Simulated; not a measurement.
What it costs to change the join: tetragonal HfO2 (1 1 0) on alpha cristobalite (0 0 1)

Periodic stacks without vacuum, tetragonal HfO2 (1 1 0) on alpha cristobalite (0 0 1), 2 anions of the cut taken off so that formal charges cancel; both interfaces of a cell carry the change. As cut, the substrate ends in Si and Si planes and the film in O and O planes. All cells share the in-plane lattice within 0.1 %; atoms, period and the film's lateral shift were relaxed first with the CHGNet potential, then at PBE, once from one start each, so registries can end apart. The unchanged cell is such a single relaxation too: if a lower arrangement of it exists, the changes cost more than shown. Left out: 2 cells whose period moved by more than 2.5 % (with added atoms, fell by over 1 % or rose by over 10 %) or whose in-plane lattice differs.

Plane-wave PAW runs of the program, PBE at 420 eV, without spin–orbit coupling or a Hubbard term. The stacks are run without spin polarisation. The cells are models built for this series, cut from the relaxed bulk crystals, not measured interface structures.

```
cell                                                    atoms gained or lost  period at the end (Å)  total energy (eV)  energy per guest cation (eV)
------------------------------------------------------  --------------------  ---------------------  -----------------  ----------------------------
unchanged                                                                  –                  25.04        -149081.701                             –
1 Ca on Hf sites and one O taken out at each interface    +2 Ca, −2 Hf, −2 O                  25.11        -120137.120                         -1.67
1 Mg on Hf sites and one O taken out at each interface    −2 Hf, +2 Mg, −2 O                  25.22        -120348.521                         -0.95
1 Si on Hf sites at each interface                              −2 Hf, +2 Si                  25.34        -118904.955                         +0.77
1 Ti on Hf sites at each interface                              −2 Hf, +2 Ti                  24.88        -122636.578                         -0.47
1 Zn on Hf sites and one O taken out at each interface    −2 Hf, −2 O, +2 Zn                  25.18        -123133.867                         -0.92
2 Ga on Hf sites and one O taken out at each interface    +4 Ga, −4 Hf, −2 O                  24.59        -100176.531                             ?
2 In on Hf sites and one O taken out at each interface    −4 Hf, +4 In, −2 O                  25.34        -107432.488                         -0.19
2 La on Hf sites and one O taken out at each interface    −4 Hf, +4 La, −2 O                  25.30        -110060.882                         -0.44
```

References, each relaxed at the same level, as energy of the whole oxide per cation: Ca from rock-salt CaO, -2387.723 eV; Ga from beta Ga2O3, -4635.030 eV; Hf from monoclinic HfO2, -16861.680 eV; In from bixbyite In2O3, -6449.188 eV; La from hexagonal La2O3, -7106.034 eV; Mg from rock-salt MgO, -2494.139 eV; Si from alpha quartz, -1774.074 eV; Ti from rutile TiO2, -3638.653 eV; Zn from wurtzite ZnO, -3886.847 eV.

Work out the missing value, for «2 Ga on Hf sites and one O taken out at each interface», and say where it stands among the rows.

[-100176.531 − (-149081.701) − 4 × (-4635.030) + 4 × (-16861.680)] / 4 = -0.36 eV, number 6 of 8 from the lowest. A positive value means that the change costs energy against the references at 0 K, at PBE.
